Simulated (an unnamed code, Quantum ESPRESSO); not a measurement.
**One structure in several programs: LaMg₆Nb (Amm2, 8 atoms in the cell)**

Self-consistent single point.

```
LaMg6Nb
1.0
    5.07303     0.00000     0.00000
    0.00000     3.25044     5.78244
    0.00000    -3.25044     5.78244
La Mg Nb
1 6 1
Direct
  0.00000   0.80737   0.80737
  0.00000   0.81032   0.33814
  0.00000   0.33814   0.81032
  0.00000   0.33328   0.33328
  0.50000   0.66642   0.18792
  0.50000   0.18792   0.66642
  0.50000   0.16928   0.16928
  0.50000   0.68725   0.68725
```

Shared settings, as the unnamed code writes them: kpoints.mp_grid.grid = 2 2 2; scf.occupations.method = gaussian; scf.occupations.width = 0.0147 Ry. Potentials and cutoffs stand in the table.

```json
[
 {"code": "unnamed code", "model": "PBEsol, PAW files made with PBE", "pressure (GPa)": "-1.46", "largest force (eV/Å)": "0.494", "cutoff": "default"},
 {"code": "Quantum ESPRESSO", "model": "PBEsol, GBRV 1.5 ultrasoft (PBESOL) pseudopotentials", "pressure (GPa)": "-1.41", "largest force (eV/Å)": "0.522", "cutoff": "40 Ry"}
]
```

Size of the force on each atom (eV/Å): Sizes of forces hide their directions.

```
code                La1    Mg2    Mg3    Mg4    Mg5    Mg6    Mg7    Nb8
----------------  -----  -----  -----  -----  -----  -----  -----  -----
unnamed           0.445  0.104  0.104  0.052  0.134  0.134  0.039  0.494
Quantum ESPRESSO  0.474  0.106  0.106  0.051  0.135  0.135  0.037  0.522
```

On the unnamed code's run: spin polarisation is off.

The spread over the programs that give each value: pressure within 0.05 GPa; largest force within 0.028 eV/Å.

The unnamed code's pressure is given at a fixed set of plane waves, as the other plane-wave codes print theirs.

On the base mesh (4 3 3) the same programs gave: the unnamed code pressure -1.75 GPa; Quantum ESPRESSO pressure -1.70 GPa. The forces above are far from converged with the 2 2 2 mesh: on 4 3 3 the force on La points the opposite way in both programs (0.344 eV/Å in the unnamed code, 0.321 eV/Å in Quantum ESPRESSO), and those on Mg2 and Mg3 nearly vanish. The programs' agreement at equal mesh doesn't show that the mesh is dense enough.

The starting cell comes from a database of computed structures (which also holds hypothetical and non-ambient phases and stackings), without a prior relaxation at this level. Its lattice was rescaled by a random factor within 2.5 % of one.

Left out of this page: CP2K and SIESTA (unsound by tests on forces, stress, charge or solver warnings).

Keys are those of the unnamed code.
